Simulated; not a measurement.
## Effective masses and thermopower of BN under load (space group R3m)

Data:

```yaml
crystal:
  lattice:
    - [-0.05721, 1.81974, 1.81974]
    - [1.81974, -0.05721, 1.81974]
    - [1.81974, 1.81974, -0.05721]
  atoms:
    - { symbol: B, position: [0.99984, 0.99984, 0.99984] }
    - { symbol: N, position: [0.25016, 0.25016, 0.25016] }
```

Calculation: PBE, rigid bands (plane waves, PAW, scalar-relativistic). Condition of this run: biaxial stress in (111) of -36 GPa (compression positive) (the target of the relaxation). Geometry: cell and atoms relaxed with PBEsol, then loaded as said.

The band gap is 4.26 eV. The electron conductivity mass (300 K, dilute) comes out as 0.40 mₑ. The hole conductivity mass (300 K, dilute) comes out as 0.73 mₑ, the effective density of states N_c (300 K) is 2.4e19 cm⁻³ and the effective density of states N_v (300 K) comes out as 2.4e19 cm⁻³. The density-of-states mass, electrons is 0.96 mₑ and the density-of-states mass, holes comes out as 0.98 mₑ. The Seebeck coefficient, n-type 1e19 cm⁻³, 300 K is -289 μV/K and the best n-type power factor at 300 K for τ = 10 fs (best axis; densities from 1e16 to 1e21 cm⁻³ tried, whether or not they can be reached) is 9.5 μW/(cm·K²) at 1e20 cm⁻³. The Seebeck coefficient, p-type 1e19 cm⁻³, 300 K comes out as 324 μV/K.

Rigid bands; masses and Seebeck coefficients take one relaxation time τ for all states and one kind of carrier; polarons and phonon drag are left out. Spin-orbit coupling is left out. Geometry: cell and atoms relaxed with PBEsol.
